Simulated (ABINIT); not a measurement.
**A short convergence ladder for MoSi2 (I4mm, 3 atoms in the cell)**

```
MoSi2
1.0
   -1.59698     1.59698     3.90537
    1.59698    -1.59698     3.90537
    1.59698     1.59698    -3.90537
Si Mo
2 1
Direct
  0.67140   0.67140   0.00000
  0.33500   0.33500   0.00000
  0.00000   0.00000   0.00000
```

Base method: PBE, PAW (JTH v2.0 PBE PAW) (plane waves; ABINIT).

Base settings: pseudos = [Si.GGA_PBE-JTH.xml, Mo.GGA_PBE-JTH.xml]; ecut = 20 Ha; pawecutdg = 40 Ha; pawxcdev = 0; occopt = 7; tsmear = 0.1 eV; ngkpt = 7 7 7; nshiftk = 1; shiftk = 0 0 0; potentials = JTH v2.0 PBE PAW.

The count of work is k-points × plane waves × bands × iterations; it is no time. Core times come from one kind of shared machine, to one figure; runs under 30 s give none.

**The k-point mesh**

Only quantities that move along the ladder and can be compared are tabulated.

```tsv
ngkpt	free energy less the last step's (meV/atom)	pressure (GPa)	largest difference of a force vector from the last step's (eV/Å)	count of work / last	core time / last (rough)
2 2 2	84.21	6.40	0.236	0.048	0.3
3 3 3	101.24	6.87	0.254	0.11	0.3
4 4 4	11.41	4.97	0.199	0.28	0.4
5 5 5	3.87	4.65	0.064	0.34	0.4
7 7 7	0.00	4.65	0.000	1.0	1
```

Coarsest ngkpt that holds the free energy within 5 meV/atom: not settled: the last two steps still differ by 3.9 meV/atom, over half the tolerance, so the ladder does not show it.

Coarsest ngkpt that holds the forces within 0.02 eV/Å: not settled: the last two steps still differ by 0.064 eV/Å, over half the tolerance, so the ladder does not show it.

Coarsest ngkpt that holds the pressure within 0.2 GPa of the last step, with all finer ones: 5 5 5, at 0.34 of the last step's count of work and about 0.4 of the last step's time; the step before is off by 0.32 GPa.

On the base run: the starting cell has typed, rounded lattice constants, without a prior relaxation at this level. Its lattice was rescaled by up to half a per cent. One atom was moved a little off its site on purpose. Spin polarisation is off. In the base run, with a pressure of about 5 GPa the cell is away from its equilibrium volume at this level.
